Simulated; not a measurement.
**SrTiO3: strain along the normal**

SrTiO3 (cubic perovskite, Pm-3m, 12.199 Å³/atom and stress up to 0.01 GPa in the relaxed cell) under an equal strain ε in the (111) plane with the normal axis free, as in a coherent film. PBE in a plane-wave DFT program (PAW, default set), 420 eV, 8×8×8 Γ-centred mesh, Fermi-Dirac smearing 0.05 eV; ions are relaxed, or left where forces stay under 0.02 eV/Å, within the symmetry of each cell.

Here s stands for strain and y for normal strain.

| strain (%) | normal strain (%) |
|---|---|
| -1.00 | 0.63 |
| -0.50 | 0.31 |
| 0.00 | 0.00 |
| 0.50 | -0.30 |
| 1.00 | -0.59 |
| 2.50 | ? |

**Question.** Fit y against s with a straight line, and predict the withheld value at s = 2.50.

**Answer.** Means: s 0, y 0.010. About the means, the sum of products is -1.5250 and the sum of squares of s is 2.5000; the slope is their ratio. Least squares gives y = 0.010 - 0.6100·s. Residuals (row less fit): 0.010, -0.005, -0.010, -0.005, 0.010; standard error 0.011 (degrees of freedom: 3). The slope, -0.610 ± 0.007, is the elastic response of the normal axis. At the withheld row, y = 0.010 - 0.6100 × 2.5 = -1.515%. The calculation gives -1.43%, 0.085% above the prediction (4.1 % of the range of y in the table). The row lies outside the fitted rows, so this is an extrapolation. From the scatter of the fitted rows alone, a prediction at this place has a standard error of 0.021%, so the miss is 4.0 times that.

A polynomial of degree 2 through the 10 other runs of the series gives -1.42 there, so most of the miss is curvature that the fit leaves out. The primitive cell can neither tilt nor turn polar against its symmetry, as such crystals can under strain. SrTiO3 is here the ideal cubic form; the compound is cubic at room temperature and distorts at low temperature. Rows are the converged runs of the series near zero and its far end; series whose fitted rows scatter by over a few per cent of the range, as at a crossing or softening among them, aren't shown in this form, nor equations of state whose B0' disagrees with the runs' pressures. Most that stay on the fit to the last digits aren't either.
